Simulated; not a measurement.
Take CuAu (space group P4/mmm, No. 123; a = 2.869 Å, c = 3.645 Å; relaxed with 0.1 eV smearing) as the base. Axes: x, y, z lie along a, b, c of the conventional cell.

Calculations: PBE (PAW; 420 eV plane waves; no spin-orbit coupling).

Strains are applied to the cell and any free atomic positions relax.

One change was made to it. Results:

```tsv
quantity	base	after
energy relative to the base (free energy F)	0 meV/atom	+0.2 meV/atom
shortest interatomic distance	272.7 pm	273.1 pm
```

Q: Which of these changes matches the shifts?
(A) uniaxial strain ε_xx = −1.50 %
(B) uniaxial strain ε_xx = +1.50 %
(C) uniaxial strain ε_xx = +0.50 %

A: C, uniaxial strain ε_xx = +0.50 %. For comparison, the energy relative to the base in the other runs: uniaxial strain ε_xx = −1.50 % gives +1.9 meV/atom; uniaxial strain ε_xx = +1.50 % gives +1.6 meV/atom.

No phonon test of stability was made. All final runs are without spin polarisation.
